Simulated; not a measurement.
Base system: Be in the hcp (Mg type) structure (space group P6_3/mmc, No. 194; a = 2.2627 Å, c = 3.5664 Å; relaxed with 0.1 eV smearing). Axes: x lies along a and z along c of the hexagonal cell.

Computed with PBE (plane waves to 420 eV, PAW, scalar-relativistic without spin-orbit coupling).

Strains are applied to the cell and any free atomic positions relax.

One change was made to it. Results:

The energy stays essentially unchanged; the shortest interatomic distance grows by 0.007 Å (2.211 Å → 2.218 Å).

Q: Which of these changes matches the shifts?
(A) uniaxial strain ε_zz = +3.00 %
(B) uniaxial strain ε_zz = −3.00 %
(C) uniaxial strain ε_zz = +0.50 %
(D) uniaxial strain ε_zz = −0.50 %

A: C, uniaxial strain ε_zz = +0.50 %. For comparison, the shortest interatomic distance in the other runs: uniaxial strain ε_zz = −3.00 % gives 2.168 Å; uniaxial strain ε_zz = −0.50 % gives 2.203 Å; uniaxial strain ε_zz = +3.00 % gives 2.254 Å.

Stability against distortions was not tested.

The program is a quantum-chemistry and plane-wave code.
